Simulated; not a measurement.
P3N5 (C2/c, No. 15; cell taken from a computed entry)

Computed with LDA (PAW).

Numerical settings: plane-wave cutoff 500 eV, 10×10×6 k mesh (along the axes of the cell as run), gaussian smearing 0.02 eV, scalar-relativistic PAW data made under PBE.

Cell (relaxed at this level):

```
CELL_PARAMETERS angstrom
      4.05719    -2.91755    -0.00622
      4.05719     2.91755    -0.00622
     -3.99600     0.00000     8.23974
ATOMIC_POSITIONS crystal
  P  0.48231 0.51769 0.25000
  P  0.51769 0.48231 0.75000
  P  0.93079 0.33900 0.55575
  P  0.06921 0.66100 0.44425
  P  0.66100 0.06921 0.94425
  P  0.33900 0.93079 0.05575
  N  0.21143 0.49974 0.59946
  N  0.78857 0.50026 0.40054
  N  0.50026 0.78857 0.90054
  N  0.49974 0.21143 0.09946
  N  0.49451 0.77137 0.19256
  N  0.50549 0.22863 0.80744
  N  0.22863 0.50549 0.30744
  N  0.77137 0.49451 0.69256
  N  0.00000 0.00000 0.50000
  N  0.00000 0.00000 0.00000
```

```yaml
band_gap: 3.56 eV (on the SCF k mesh)
```

Measured, for comparison: band gap 5.87 ± 0.2 eV (temperature not stated, not corrected to a static lattice, soft X-ray emission and absorption; as tabulated in Tolhurst et al. (2016), doi:10.1002/chem.201601149). Computed (rounded) less measured: band gap -2.31 eV.

Note: the relaxation could not lower the start's symmetry, so the cell can be a saddle point above a distorted one.

The computed numbers hold no vibrational or temperature effects.

Cost on a shared machine: roughly 10 core-minutes.
